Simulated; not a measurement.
Ag interstitial in alpha quartz (the name describes the start): one set of geometries, relaxed with PBE, evaluated (PAW, plane waves to 420 eV, 500 eV under r2SCAN) with PBE, r2SCAN.

Details: 243-site cell; Γ-point k-points; start: void with 6O2Si nearest; charged states image-corrected; energies good to tenths of an eV; relaxed from one start, so a lower configuration may exist; flagged in the runs: a host whose relaxation on this sampling wasn't shown to rest, a strain field that reaches the edge of the cell, zone-centre sampling.

```
quantity                                       PBE  r2SCAN
--------------------------------------------  ----  ------
host gap (eV)                                 5.68    6.32
ε(+1/0) above the VBM (eV)                    4.47    5.04
neutral formation energy against fcc Ag (eV)  4.56    4.44
largest moment on one atom at charge 0 (μB)   0.12    0.11
```

PBE narrows the gap by 0.64 eV against r2SCAN, the highest level run, and puts the level shown 0.57 eV lower above the valence-band maximum (from the rounded values).

The program is a first-principles code.
